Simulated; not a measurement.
## A computed series for TaC: response to strain

Base system: TaC in the rock salt structure (space group Fm-3m, No. 225; a = 4.476 Å; relaxed with 0.1 eV smearing). Axes: x, y, z lie along the cube axes.

Strains are applied to the cell and any free atomic positions relax; under biaxial strain the out-of-plane vector relaxes too.

All numbers come from PBE, PAW, 420 eV (scalar-relativistic without spin-orbit coupling).

For the base:

```
Property   Result
--------  -------
Pressure  0.0 GPa
```

Notes on the quantities. pressure: mean of the normal stresses.

Q: The aim is a pressure between 19.8 GPa and 21.7 GPa. Which of these changes reaches it?
A) biaxial strain −4.02 %, plane normal [110]
B) tensor shear ε_xy = −2.13 %
C) biaxial strain −0.66 %, plane normal [001]
D) biaxial strain +1.73 %, plane normal [111]

A: A, biaxial strain −4.02 %, plane normal [110]. It gives 20.8 GPa; biaxial strain −0.66 %, plane normal [001] gives 3.7 GPa; tensor shear ε_xy = −2.13 % gives 0.2 GPa; biaxial strain +1.73 %, plane normal [111] gives -6.7 GPa. Changes not listed may reach it too

Stability against distortions to lower symmetry was not tested. No other phases were tried; the real material may already have changed phase under such loads. The final runs are not spin-polarised. An odd electron count without spin: TaC.
